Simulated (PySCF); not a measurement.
## One base run on Cu (Fm-3m, 1 atom in the cell) and variants with one or two settings moved

```
Cu
1.0
    0.00000     1.80660     1.80660
    1.80660     0.00000     1.80660
    1.80660     1.80660     0.00000
Cu
1
Cartesian
  0.00000   0.00000   0.00000
```

Base run A: PBE, Gaussian basis gth-dzvp-molopt-sr, GTH pseudopotentials gth-pbe, FFT density fitting with multigrid (PySCF 2.14.0), self-consistent single point.

Its settings: cell.basis = gth-dzvp-molopt-sr; cell.pseudo = gth-pbe; cell.ke_cutoff = 150 Ha; make_kpts mesh = 2 2 2; mf.xc = pbe; smearing.sigma = 0.00367493 Ha; smearing.method = gauss; cell.precision = 1e-06; solver class = KRKS; density fitting = multigrid_numint; mf.conv_tol = 1e-07 Ha; mf.max_cycle = 60; mf.diis_start_cycle = 3; mf.damp = 0.7.

The starting cell comes from a database of computed structures (which also holds hypothetical and non-ambient phases and stackings), without a prior relaxation at this level. Its lattice was rescaled by a random factor within 2.5 % of one. Spin polarisation is off. Values carry the incompleteness of an atom-centred basis. The mesh is very coarse (it stands for a supercell whose shortest vector is 5 Å): a converged loop gives no converged values here.

ΔF is the free energy per atom less that of run A. 

Runs:
- B: lattice scaled by 1.03; cell.ke_cutoff: 150 Ha → 90 Ha
- C: cell.ke_cutoff: 150 Ha → 120 Ha
- D: scaled_center: default → 0 0 0.25
- E: mf.conv_tol: 1e-07 Ha → 3.7e-08 Ha
- F: mf.diis_start_cycle: 3 → 12; mf.damp: 0.7 → 0.85
- G: cell.exp_to_discard: default → 0.2
- H: mf.diis_space: default → 6

Problem. What does run B change against A?

Solution. The free energy drops by 286 meV/atom. This mixes the stretch with the lower cutoff, on a very coarse k-mesh, so it doesn't show that Cu favours the longer lattice.

Problem. What does run D change against A?

Solution. The free energy goes down by 1.38 eV/atom. Only the k-mesh is shifted, so this is sampling error of the 2 2 2 mesh, not a change in the material.

Problem. What does run G change against A?

Solution. The free energy rises by 16.5 eV/atom, since the setting strips the basis of its diffuse Gaussians: an error of the basis.

| run | ΔF (meV/atom) |
|---|---|
| A | 0.00 |
| B | -285.9 |
| C | -49.8 |
| D | -1382.0 |
| E | 0.00 |
| F | 0.00 |
| G | 16495.8 |
| H | 0.00 |
